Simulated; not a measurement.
Defect migration in Ta3N5 (Cmcm): interstitial H, charge state +1. All values below come from PBE, PAW (plane waves to 420 eV).

Settings: 96 host sites, the relaxed PBE lattice, the Γ point alone, smearing 0.01 eV, spin-restricted, no image-charge correction. No zero-point or tunnelling terms. Spin-orbit coupling is left out. The charge state is imposed; whether it is stable for some Fermi level was not computed. Sites that were not tried may lie lower.

Barriers: single points on a 2×2×2 k-point mesh shifted by half a step at the bands' geometries (they differ from the bands' own by up to 0.07 eV, and are uncertain by about as much).

The step: several atoms move together, H the farthest; the atom moves 1.48 Å along (0.13, 0.07, -0.12) of the unit cell; the moving atom starts with neighbours N at 1.04 Å and ends with N at 1.05 Å.

Question: What migration barrier of this step does PBE, PAW give?

Answer: 1.16 eV forward and 0.59 eV backward. At the saddle the moving atom has neighbours N at 1.33, N at 1.40; Ta at 2.03 Å. The saddle point's order was not checked.
